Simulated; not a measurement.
Take NaI in the rock salt structure (space group Fm-3m, No. 225) as the base.

```yaml
crystal:
  lattice:
    - [0.00000, 3.26452, 3.26452]
    - [3.26452, 0.00000, 3.26452]
    - [3.26452, 3.26452, 0.00000]
  atoms:
    - { symbol: I, position: [0.00000, 0.00000, 0.00000] }
    - { symbol: Na, position: [0.50000, 0.50000, 0.50000] }
```

Cartesian axes are those of the cell as printed.

Method: PBE/PAW, no spin-orbit coupling.

Before the change:

* **Smallest direct gap**: 3.58 eV

Now apply this change: a free-standing slab of 1 layer (2 atoms, 2 a layer) is cut normal to the z axis, with 15 Å of vacuum and the in-plane cell held at bulk; forces were under the threshold from the start, so the atoms kept their bulk positions.

Question: Predict the new gap character.

Answer: The gap character is indirect, M → Γ.

Question: What happens to the smallest direct gap?

Answer: The smallest direct gap goes up by 0.18 eV, from 3.58 eV to 3.76 eV.

With I present, leaving out spin-orbit coupling can change the band edges. Stability against distortions was not tested. Labels are those of the standard path for the cell's own space group.
